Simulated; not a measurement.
## H on the 1x1 (111) surface of ceria (cut with top plane O), one in a 2x2 cell, started at the site 'over O at depth 1.6 Å'

Host crystal: ceria, with a band gap (PBE, scalar-relativistic without spin-orbit coupling).

These are r2SCAN, at the PBE geometry and the start's symmetry (plane waves to 500 eV, PAW) values and carry that method's errors.

Slab: 37 atoms, 7.8 Å thick at the start under the adsorbate (thin: gaps and levels are the slab's own); k 3x3x1, smearing 0.01 eV, dipole-corrected; single point; on the structure that PBE left under its start's symmetry; spin-polarised, ending with about 1.0 μB a cell; orders that need a larger cell were not tried, no spin-orbit, no U, no dispersion correction. The program's check for a lower electronic state was not made. It is one chosen start, not the lowest state of the adsorbate: symmetry held H on the threefold axis between the surface O atoms, so it could not move sideways to form an O–H bond, as hydrogen does on ceria. The adsorption energy is that of this unbound site, not of a surface hydroxyl.

```
Quantity                                                                                                               Result
--------------------------------------------------------------------------------------  -------------------------------------
adsorption energy against ½ H2(g) at the same level                                                                   2.19 eV
gap of the slab on its k-mesh                                                                                         1.71 eV
highest filled level below the top vacuum level                                                                       6.31 eV
change of the step from the bottom to the top vacuum level, against the clean slab                                   0.070 eV
height of the binding atom over the mean of the host atoms within 0.3 Å of the top one                                1.153 Å
magnetic moment of the cell                                                                                           1.00 μB
nearest host atoms of the binding atom                                                  O at 2.53 Å, O at 2.53 Å, O at 2.53 Å
```

A negative adsorption energy means that the adsorbate is more stable on the surface than in its reference.
